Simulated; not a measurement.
Starting geometry of a relaxation of a model of amorphous Ti20O45P2, as a machine-learned potential (CHGNet) left it. It is a model cell: composition and starting density were chosen by hand, and all elements were melted together.

```yaml
crystal:
  lattice:
    - [9.42370, 0.00000, 0.00000]
    - [0.00000, 9.42370, 0.00000]
    - [0.00000, 0.00000, 9.42370]
  atoms:
    - { symbol: Ti, position: [0.20682, 0.72987, 0.19388] }
    - { symbol: Ti, position: [0.96285, 0.95822, 0.63415] }
    - { symbol: Ti, position: [0.34128, 0.60522, 0.93839] }
    - { symbol: Ti, position: [0.77654, 0.01684, 0.20854] }
    - { symbol: Ti, position: [0.00617, 0.52773, 0.41493] }
    - { symbol: Ti, position: [0.56431, 0.81141, 0.01425] }
    - { symbol: Ti, position: [0.71916, 0.48051, 0.90787] }
    - { symbol: Ti, position: [0.28004, 0.22886, 0.89557] }
    - { symbol: Ti, position: [0.25662, 0.96771, 0.39602] }
    - { symbol: Ti, position: [0.70240, 0.54676, 0.23950] }
    - { symbol: Ti, position: [0.91956, 0.15950, 0.94500] }
    - { symbol: Ti, position: [0.25391, 0.70369, 0.59426] }
    - { symbol: Ti, position: [0.58402, 0.22596, 0.10145] }
    - { symbol: Ti, position: [0.35439, 0.38857, 0.24694] }
    - { symbol: Ti, position: [0.54370, 0.81802, 0.38185] }
    - { symbol: Ti, position: [0.69223, 0.71586, 0.70408] }
    - { symbol: Ti, position: [0.24364, 0.35703, 0.55094] }
    - { symbol: Ti, position: [0.56962, 0.18426, 0.47307] }
    - { symbol: Ti, position: [0.96324, 0.80419, 0.94308] }
    - { symbol: Ti, position: [0.86657, 0.30260, 0.66176] }
    - { symbol: O, position: [0.89748, 0.96112, 0.03626] }
    - { symbol: O, position: [0.16970, 0.16629, 0.40286] }
    - { symbol: O, position: [0.70223, 0.29702, 0.55820] }
    - { symbol: O, position: [0.54142, 0.60940, 0.91404] }
    - { symbol: O, position: [0.80487, 0.51845, 0.08418] }
    - { symbol: O, position: [0.32298, 0.55873, 0.15236] }
    - { symbol: O, position: [0.56497, 0.40442, 0.22197] }
    - { symbol: O, position: [0.78932, 0.20315, 0.08201] }
    - { symbol: O, position: [0.25447, 0.23352, 0.70131] }
    - { symbol: O, position: [0.37463, 0.23693, 0.11933] }
    - { symbol: O, position: [0.45830, 0.00055, 0.39307] }
    - { symbol: O, position: [0.96231, 0.06587, 0.27142] }
    - { symbol: O, position: [0.95587, 0.32661, 0.32674] }
    - { symbol: O, position: [0.11125, 0.70299, 0.01961] }
    - { symbol: O, position: [0.93086, 0.13839, 0.51935] }
    - { symbol: O, position: [0.32853, 0.75989, 0.39161] }
    - { symbol: O, position: [0.87137, 0.11092, 0.75934] }
    - { symbol: O, position: [0.66149, 0.16175, 0.29955] }
    - { symbol: O, position: [0.40152, 0.06259, 0.86665] }
    - { symbol: O, position: [0.57245, 0.72472, 0.54468] }
    - { symbol: O, position: [0.04592, 0.89676, 0.79859] }
    - { symbol: O, position: [0.29377, 0.42028, 0.90792] }
    - { symbol: O, position: [0.41741, 0.29917, 0.43665] }
    - { symbol: O, position: [0.60565, 0.99703, 0.08032] }
    - { symbol: O, position: [0.55594, 0.07935, 0.64755] }
    - { symbol: O, position: [0.56284, 0.86687, 0.80472] }
    - { symbol: O, position: [0.19865, 0.43287, 0.36008] }
    - { symbol: O, position: [0.74667, 0.52964, 0.71266] }
    - { symbol: O, position: [0.33086, 0.52006, 0.59463] }
    - { symbol: O, position: [0.87620, 0.34967, 0.85845] }
    - { symbol: O, position: [0.81143, 0.55753, 0.39570] }
    - { symbol: O, position: [0.34847, 0.91175, 0.64138] }
    - { symbol: O, position: [0.11030, 0.90993, 0.51637] }
    - { symbol: O, position: [0.03203, 0.38335, 0.58913] }
    - { symbol: O, position: [0.10900, 0.18120, 0.96873] }
    - { symbol: O, position: [0.05325, 0.66506, 0.28448] }
    - { symbol: O, position: [0.82701, 0.82522, 0.62388] }
    - { symbol: O, position: [0.38127, 0.79882, 0.04214] }
    - { symbol: O, position: [0.07696, 0.64281, 0.56098] }
    - { symbol: O, position: [0.20307, 0.92845, 0.22072] }
    - { symbol: O, position: [0.72564, 0.89519, 0.34670] }
    - { symbol: O, position: [0.78251, 0.72844, 0.90365] }
    - { symbol: O, position: [0.59578, 0.32809, 0.93716] }
    - { symbol: O, position: [0.59542, 0.71209, 0.20496] }
    - { symbol: O, position: [0.27248, 0.69564, 0.78783] }
    - { symbol: P, position: [0.45922, 0.98145, 0.73649] }
    - { symbol: P, position: [0.00564, 0.18192, 0.37608] }
```

Computed with PBE, scalar-relativistic without spin-orbit coupling (plane waves to 420 eV, PAW). Sampling: the zone centre alone; Fermi-Dirac width 0.02 eV; no spin polarisation. The cell may change its shape at fixed volume.

Neighbours within Ti-Ti 3.12 Å, Ti-O 2.60 Å, Ti-P 2.74 Å, O-O 1.58 Å, O-P 2.08 Å, P-P 2.50 Å count as bonded. Two cations that share two anions don't count as bonded, nor two that share one unless they lie closer than Ti-Ti 3.04 Å, Ti-P 2.66 Å, P-P 2.29 Å.

Task: What does the relaxation do?

Result: The energy falls by 7 meV/atom in 16 steps, and the largest force component goes from 0.61 to 0.019 eV/Å. The run converged. Stress components of up to 2.4 GPa stay. Mean coordination at one set of cut-offs (metal atoms count anions alone where O, N, F or Cl are present): Ti 5.45 to 5.40, O 2.60 to 2.58, P 4.00 to 4.00.

Task: Which 6 atoms move most, and how (Å, apart from the cell's own change and a common shift)?

Result: 
```csv
atom,dx,dy,dz
O24,-0.04,0.01,0.21
O48,-0.17,-0.01,0.02
Ti3,-0.15,0.05,0.04
O62,0.10,-0.07,-0.10
Ti8,-0.05,0.06,-0.11
O39,0.06,0.11,-0.05
```
